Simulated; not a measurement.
## A computed series for Ca(OH)2: pressure series

Start from Ca(OH)2 (space group P-3m1, No. 164; a = 3.623 Å, c = 5.001 Å; layered).

Cell and atoms are relaxed at each pressure.

All numbers come from PBE (plane waves to 420 eV, PAW, no SOC).

**Question.** Only one of these has a direct gap. Which?
(A) pressure 45 GPa
(B) pressure 60 GPa
(C) pressure 1.8 GPa

**Answer.** C, pressure 1.8 GPa. Computed: pressure 60 GPa: indirect, K → M; pressure 45 GPa: indirect, K → M; pressure 1.8 GPa: direct at Γ

Load acts through the strain it causes; cell and atoms are relaxed under it. Whether these cells are dynamically stable was not tested. No other phases were tried under pressure. No dispersion term is included, though the crystal is made of layers, chains or molecules, so its spacings can come out too wide.

The program is a first-principles code.
